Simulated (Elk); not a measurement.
## Several settings converged on ZnTe (R3m, 2 atoms in the cell)

```yaml
crystal:
  lattice:
    - [0.00000, 3.04085, 3.04085]
    - [3.04085, 0.00000, 3.04085]
    - [3.04085, 3.04085, 0.00000]
  atoms:
    - { symbol: Zn, position: [0.00475, 0.00475, 0.00475] }
    - { symbol: Te, position: [0.25000, 0.25000, 0.25000] }
```

Base method: PBE, all-electron FP-LAPW, Elk's shipped species files, default APW+lo basis (Elk 10.2.4).

Base settings: xctype = 20; rgkmax = 7; stype = 3; swidth = 0.00183747 Ha; ngridk = 3 3 3; rmtscf = 0.92.

Core times come from one kind of shared machine, to one figure; runs under 30 s give none.

**The k-point mesh**

The second cell is the first with its lattice scaled by 0.98.

Only quantities that move along the ladder and can be compared are tabulated.

| ngridk | free energy less the last step's (meV/atom) | energy of the compressed cell less the first (meV/atom) | core time / last (rough) |
|---|---|---|---|
| 2 2 2 | 797.45 | 123.89 | – |
| 3 3 3 | 161.92 | 59.79 | – |
| 4 4 4 | 46.11 | 38.24 | – |
| 5 5 5 | 22.19 | 33.30 | – |
| 6 6 6 | 2.06 | 46.79 | – |
| 7 7 7 | 1.11 | 46.88 | 0.3 |
| 8 8 8 | -0.23 | 43.94 | 0.5 |
| 9 9 9 | 0.95 | 44.01 | 0.7 |
| 10 10 10 | 0.00 | 43.77 | 1 |

Coarsest ngridk that holds the energy of the compressed cell less the first within 2 meV/atom of the last step, with all finer ones: 8 8 8; the step before is off by 3.1 meV/atom.

Coarsest ngridk that holds the free energy within 5 meV/atom of the last step, with all finer ones: 6 6 6; the step before is off by 22 meV/atom.

Two neighbours can agree and both be off: 6 6 6 and 7 7 7 differ by 0.09 meV/atom in the energy of the compressed cell less the first, yet lie about 3.1 meV/atom from the last step.

**Shifted k-point meshes**

In this ladder: vkloff = 0.5 0.5 0.5.

Only quantities that move along the ladder and can be compared are tabulated.

```tsv
ngridk	free energy less the last step's (meV/atom)
2 2 2	20.60
3 3 3	-5.16
4 4 4	-5.00
5 5 5	-2.53
6 6 6	-0.83
7 7 7	0.69
8 8 8	-0.09
9 9 9	-0.33
10 10 10	0.00
```

Coarsest ngridk that holds the free energy within 1 meV/atom of the last step, with all finer ones: 6 6 6; the step before is off by 2.5 meV/atom.

Two neighbours can agree and both be off: 3 3 3 and 4 4 4 differ by 0.16 meV/atom in the free energy, yet lie about 5.0 meV/atom from the last step.

**The width of Fermi-Dirac smearing**

The mesh stays at the base's, so the ladder's end is converged at best in this setting alone.

Only quantities that move along the ladder and can be compared are tabulated; the gap is left out on so coarse a mesh.

| swidth | free energy less the last step's (meV/atom) |
|---|---|
| 0.0367493 Ha | -475.69 |
| 0.0183747 Ha | -57.35 |
| 0.00734986 Ha | -1.27 |
| 0.00367493 Ha | 0.00 |
| 0.000734986 Ha | 0.00 |

Widest swidth that holds the free energy within 5 meV/atom of the last step, with all finer ones: 0.00734986 Ha; the step before is off by 57 meV/atom.

On the base run: the starting cell has typed, rounded lattice constants, without a prior relaxation at this level. Its lattice was rescaled by up to half a per cent. One atom was moved a little off its site on purpose. Values depend on the basis (sphere radii, cutoffs, local orbitals), which need not be converged.
